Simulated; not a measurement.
F on the 1x1 (100) surface of beta Ga2O3 (cut with top plane Ga + 2 O), one in a 1x1 cell, energies for each (18.1 Å²). Energies are against ½ F2(g), without zero-point or thermal terms; each row is named by its start (#2, #3: further inequivalent places of a kind).

Host crystal: beta Ga2O3, with a band gap (PBE, scalar-relativistic without spin-orbit coupling).

Method: PBE (plane waves to 420 eV, PAW).

Slab: 21 atoms, 10.2 Å thick at the start under the adsorbate (thin: gaps and levels are the slab's own); k 6x4x1, smearing 0.01 eV, dipole-corrected; 10 atoms held, the rest relaxed; each run with such symmetry as its start has; spin-polarised, no spin-orbit, no U, no dispersion correction.

A negative adsorption energy means that the adsorbate is more stable on the surface than in its reference. Starts that drift may end in the same place. Heights count from the host atoms within 0.3 Å of the top one. Moments of ungapped slabs depend on the mesh.

| starting site | E_ads (eV) | height (Å) | nearest host atom (Å) | bonded to | change of the vacuum step (eV) | lateral drift (Å) | moment (μB) |
|---|---|---|---|---|---|---|---|
| top O | 0.23 | 1.81 | O 2.03 | none within bonding distance | 1.95 | 0.7 | 1.0 |
| top O #2 | 0.22 | 1.80 | O 2.03 | none within bonding distance | 1.91 | 0.6 | 1.0 |
| top Ga | -0.31 | 1.92 | Ga 1.82 | Ga | 3.00 | 0.0 | 1.0 |
| hollow Ga-O-O over Ga at depth 3.2 Å | -0.39 | 1.69 | Ga 1.87 | Ga | 2.15 | 1.1 | 1.0 |
| hollow Ga over Ga at depth 9.3 Å | -0.35 | 1.78 | Ga 1.83 | Ga | 2.68 | 0.8 | 1.0 |
| bridge O-O (span 2.5 Å) | 0.23 | 1.81 | O 2.03 | none within bonding distance | 1.94 | 0.6 | 1.0 |
